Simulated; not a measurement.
The reference is CdI2 in the CdI2 type structure (space group P-3m1, No. 164; a = 4.153 Å, c = 6.551 Å; layered, stacked along the Cartesian z axis). Axes: x lies along a and z along c of the hexagonal cell.

Computed with PBEsol-D3(BJ), PAW, 420 eV (spin-orbit coupling left out).

Modification: uniaxial strain ε_zz = −1.00 %, all other strain components held at zero, atoms relaxed at fixed cell.

Task: Predict the stress tensor and what it implies for the stiffness.

Result: Stress of the strained cell less that of the base (GPa, compression positive):
```
   0.15    0.00    0.00
   0.00    0.15    0.00
   0.00    0.00    0.35
```

Then −Δσ_ii/ε with ε = -0.0100 gives relaxed-ion elastic constants: C33 ≈ 35 GPa.

Stability against distortions was not tested.
